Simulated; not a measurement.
Where the default PAW files enter, the runs use the earlier of the program's two default sets.

Crystal: BaS$_{3}$ (P-42_1m, not sure to be the ambient phase, 8 atoms a cell, 25.5 Å³ an atom); both levels run on this one cell.

Complex bands along the normal of (100) by the program (plane waves, PAW, no spin-orbit coupling). r2SCAN gives a gap of 1.77 eV and a slowest mid-gap decay of 0.220 1/Å.

Q: What does PBE give on the same cell, and what does that do to the current through 2 nm?

A: Gap 1.43 eV, κ = 0.194 1/Å. The mid-gap transmission through 2 nm changes by exp(2 × 20 × (0.220 − 0.194)) = a factor of 2.8 against r2SCAN.

The program is a first-principles code.
